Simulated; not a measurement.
Consider a (111) superlattice of 10 double layers of GaSb and 5 of InP (both in the zinc blende type), in-plane lattice that of GaSb; the cell holds Ga10Sb10In5P5.

All values below come from PBE (plane waves to 420 eV, PAW). No spin–orbit coupling; with elements this heavy it can move edges by tenths of an eV. Its k-point mesh 9×9×1, Fermi–Dirac width 0.01 eV.

### Question
Predict its period and gap.

### Answer
* **period**: 52.77 Å
* **in-plane lattice vector**: 4.395 Å
* **strain of bulk InP held on this lattice, in plane and along the normal**: +4.28 %, then -2.21 %
* **PBE gap of the superlattice over the mesh and listed points off it**: 0.06 eV
